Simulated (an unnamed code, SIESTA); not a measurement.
One structure in several programs: SrZn2Ge2 (I4/mmm, 5 atoms in the cell)

Self-consistent single point.

```
Sr(ZnGe)2
1.0
   -2.15190     2.15190     5.15935
    2.15190    -2.15190     5.15935
    2.15190     2.15190    -5.15935
Sr Zn Ge
1 2 2
Direct
  0.00000   0.00000   0.00000
  0.25000   0.75000   0.50000
  0.75000   0.25000   0.50000
  0.62041   0.62041   0.00000
  0.37959   0.37959   0.00000
```

Shared settings, as the unnamed code writes them: kpoints.mp_grid.grid = 6 6 6; magnetization.spin_orbit = true; scf.occupations.method = fermi_dirac; scf.occupations.width = 0.1 eV. Potentials and cutoffs stand in the table.

```tsv
code	model	pressure without Pulay correction (GPa)	largest force (eV/Å)	cutoff
unnamed code	PBEsol with spin-orbit coupling, PAW files made with PBE	2.37	0.001	default
SIESTA	GGA PBEsol with spin-orbit coupling, numerical atomic orbitals DZP, PseudoDojo PBEsol fully relativistic norm-conserving potentials (rewritten from UPF to PSML)	–	0.679	grid 350 Ry
```

A dash marks a value that a program does not give, or that is left out as unsure.

The spread over the programs that give each value: largest force within 0.678 eV/Å.

SIESTA uses small atom-centred bases, whose incompleteness enters pressures, forces and empty levels differently from a plane-wave cutoff.

The starting cell comes from a database of computed structures (which also holds hypothetical and non-ambient phases and stackings), without a prior relaxation at this level. Its lattice was rescaled by a random factor within 2.5 % of one.

Keys are those of the unnamed code.
